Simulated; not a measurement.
Step 1 of the relaxation of H interstitial in beta tin, charge 0: positions (Å) and forces (eV/Å). The numbers are results of PBE, PAW (plane waves to 420 eV), not measurements. 5×5×3 Γ-centred k-points, no spin polarisation. The relaxation began from host sites. No random moves were made, so the site's symmetry is held. Other starts of this defect can end lower.

```
33
Lattice="5.9351 5.9351 0.0000 -5.9351 5.9351 0.0000 0.0000 0.0000 12.9045" Properties=species:S:1:pos:R:3:forces:R:3 pbc="T T T"
Sn     0.0000     0.0000     0.0000    0.0964   -0.0964    0.0000
Sn    -2.9676     2.9676     1.6131   -0.1186   -0.0086    0.1637
Sn     0.0000     2.9676     0.8065    0.1377    0.0208    0.0013
Sn    -2.9676     5.9351     2.4196    0.0279    0.0954   -0.0127
Sn     2.9676     2.9676     1.6131    0.1247   -0.0365   -0.0013
Sn     0.0000     5.9351     0.0000   -0.1028    0.1028    0.0000
Sn     2.9676     5.9351     2.4196   -0.0300   -0.0352    0.0309
Sn     0.0000     8.9027     0.8065   -0.0841   -0.0747   -0.0087
Sn     0.0000     0.0000     3.2261   -0.0208    0.0112   -0.0183
Sn    -2.9676     2.9676     4.8392    0.0075   -0.0143    0.0936
Sn     0.0000     2.9676     4.0326   -0.0126    0.0006    0.0044
Sn    -2.9676     5.9351     5.6457    0.0098    0.0130    0.0175
Sn     2.9676     2.9676     4.8392    0.0059   -0.0211    0.0040
Sn     0.0000     5.9351     3.2261    0.0069    0.0140   -0.0111
Sn     2.9676     5.9351     5.6457    0.0188    0.0094   -0.0118
Sn     0.0000     8.9027     4.0326   -0.0099   -0.0096   -0.0157
Sn     0.0000     0.0000     6.4522    0.0037   -0.0037    0.0000
Sn    -2.9676     2.9676     8.0653    0.0143   -0.0075   -0.0936
Sn     0.0000     2.9676     7.2588   -0.0094   -0.0188    0.0118
Sn    -2.9676     5.9351     8.8718    0.0096    0.0099    0.0157
Sn     2.9676     2.9676     8.0653    0.0211   -0.0059   -0.0040
Sn     0.0000     5.9351     6.4522   -0.0062    0.0062    0.0000
Sn     2.9676     5.9351     8.8718   -0.0006    0.0126   -0.0044
Sn     0.0000     8.9027     7.2588   -0.0130   -0.0098   -0.0175
Sn     0.0000     0.0000     9.6784   -0.0112    0.0208    0.0183
Sn    -2.9676     2.9676    11.2914    0.0086    0.1186   -0.1637
Sn     0.0000     2.9676    10.4849    0.0352    0.0300   -0.0309
Sn    -2.9676     5.9351    12.0979    0.0747    0.0841    0.0087
Sn     2.9676     2.9676    11.2914    0.0365   -0.1247    0.0013
Sn     0.0000     5.9351     9.6784   -0.0140   -0.0069    0.0111
Sn     2.9676     5.9351    12.0979   -0.0208   -0.1377   -0.0013
Sn     0.0000     8.9027    10.4849   -0.0954   -0.0279    0.0127
H     -1.8108     1.8108     0.0000   -0.0901    0.0901    0.0000
```

The cell's energy here lies 0.28 eV above the relaxed end, reached after 10 steps.
